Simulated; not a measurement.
**InSe under a change: Se → H**

Consider InSe in the beta-GaS type structure (space group P6_3/mmc, No. 194; a = 4.0321 Å, c = 16.7641 Å; layered, stacked along the Cartesian z axis).

Now apply this change: full substitution Se → H, then cell and atoms are relaxed.

All numbers come from PBE-D3(BJ) (PAW; 420 eV plane waves; without spin-orbit coupling). k-mesh 15×15×4 (Γ-centred); smearing 0.05 eV (Fermi–Dirac), for the changed cell.

```json
[
 {"quantity": "volume per atom", "base": "29.50 Å³", "changed": "17.08 Å³", "shift": "-12.42 Å³"},
 {"quantity": "density", "base": "5.45 g/cm³", "changed": "5.63 g/cm³", "shift": "+0.18 g/cm³"},
 {"quantity": "lattice parameter a", "base": "4.032 Å", "changed": "3.606 Å", "shift": "-0.426 Å"},
 {"quantity": "c/a ratio", "base": "4.158", "changed": "3.365", "shift": "-0.793"},
 {"quantity": "space group", "base": "P6_3/mmc (No. 194)", "changed": "P6_3/mmc (No. 194)", "shift": "–"},
 {"quantity": "shortest interatomic distance", "base": "2.660 Å", "changed": "2.192 Å", "shift": "-0.468 Å"},
 {"quantity": "band gap", "base": "0.37 eV", "changed": "zero", "shift": "–"}
]
```

Whether these cells are dynamically stable was not tested. As relaxed here, InH is a hypothetical phase, not in the database extracts checked. All final runs are without spin polarisation. InH changed shape or symmetry markedly on relaxing and may have left the parent's structure type. The program warned that a D3 coordination switch lies within reach, so dispersion energies are less smooth here.
